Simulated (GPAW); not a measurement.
**Several settings converged on TiB2 (P6mm, 3 atoms in the cell)**

```
CELL_PARAMETERS angstrom
      1.50743    -2.61094     0.00000
      1.50743     2.61094     0.00000
      0.00000     0.00000     3.21385
ATOMIC_POSITIONS crystal
  Ti 0.00000 0.00000 0.01556
  B  0.33333 0.66667 0.50000
  B  0.66667 0.33333 0.50000
```

Base method: PBE, GPAW PAW datasets PBE (gpaw-data 1.0.1) (plane waves; GPAW).

Base settings: mode = pw; ecut = 900 eV; xc = PBE; kpts = 6 6 5; mesh shift (steps) = 0 0 0; occupations.name = fermi-dirac; occupations.width = 0.1 eV; nbands = -7; convergence.forces = 0.001 eV/Å; symmetry.symmorphic = false.

The count of work is k-points × plane waves × bands × iterations; it is no time. Core times come from one kind of shared machine, to one figure; runs under 30 s give none.

**The k-point mesh at a smearing width of 0.02 eV**

In this ladder: occupations.width = 0.02 eV.

Only quantities that move along the ladder and can be compared are tabulated.

```csv
kpts,free energy less the last step's (meV/atom),largest difference of a force vector from the last step's (eV/Å),count of work / last,core time / last (rough)
5 5 4,7.81,0.051,0.035,–
8 8 6,-1.18,0.002,0.10,0.2
11 11 9,0.02,0.001,0.19,0.2
17 17 14,-0.26,0.009,0.63,0.8
20 20 16,0.00,0.000,1.0,1
```

Coarsest kpts that holds the forces within 0.02 eV/Å of the last step, with all finer ones: 8 8 6, at 0.10 of the last step's count of work and about 0.2 of the last step's time; the step before is off by 0.051 eV/Å.

Coarsest kpts that holds the free energy within 1 meV/atom of the last step, with all finer ones: 11 11 9, at 0.19 of the last step's count of work and about 0.2 of the last step's time; the step before is off by 1.2 meV/atom.

**The width of Gaussian smearing**

In this ladder: kpts = 10 10 8; occupations.name = methfessel-paxton; occupations.order = 0.

Narrow widths need finer meshes than wide ones, so the last steps can hold mesh noise.

Only quantities that move along the ladder and can be compared are tabulated; pressure and forces are left out, as mesh noise rules them at narrow widths.

```csv
occupations.width,free energy less the last step's (meV/atom),energy extrapolated to zero width less the last step's (meV/atom),core time / last (rough)
1 eV,-41.68,5.65,0.8
0.5 eV,-9.88,-1.55,0.8
0.3 eV,-4.03,-1.26,1
0.1 eV,0.00,0.00,1
```

Widest occupations.width that holds the energy extrapolated to zero width within 2 meV/atom: not settled: the last two steps still differ by 1.3 meV/atom, over half the tolerance, so the ladder does not show it.

Widest occupations.width that holds the free energy within 5 meV/atom: not settled: the last two steps still differ by 4.0 meV/atom, over half the tolerance, so the ladder does not show it.

The extrapolation to zero width removes most of the smearing's effect on the energy.

**The setting conv density**

In this ladder: convergence.forces = default. Moved along: convergence.energy, convergence.eigenstates.

The mesh stays at the base's, so the ladder's end is converged at best in this setting alone.

Only quantities that move along the ladder and can be compared are tabulated.

```csv
convergence.density,largest difference of a force vector from the last step's (eV/Å)
0.001 e/electron,0.022
0.0001 e/electron,0.002
1e-06 e/electron,0.000
1e-07 e/electron,0.000
```

Coarsest convergence.density that holds the forces within 0.005 eV/Å of the last step, with all finer ones: 0.0001 e/electron; the step before is off by 0.022 eV/Å.

On the base run: the starting cell has typed, rounded lattice constants, without a prior relaxation at this level. Its lattice was rescaled by up to half a per cent. One atom was moved a little off its site on purpose. Spin polarisation is off. Without a gap this mesh is coarse (it stands for a supercell whose shortest vector is 16 Å).

Left out of this page: 2 runs of the series outside the window shown, repeating another row's setting, or not comparable; 1 run of the series unsound by tests on forces, stress, charge or solver warnings.
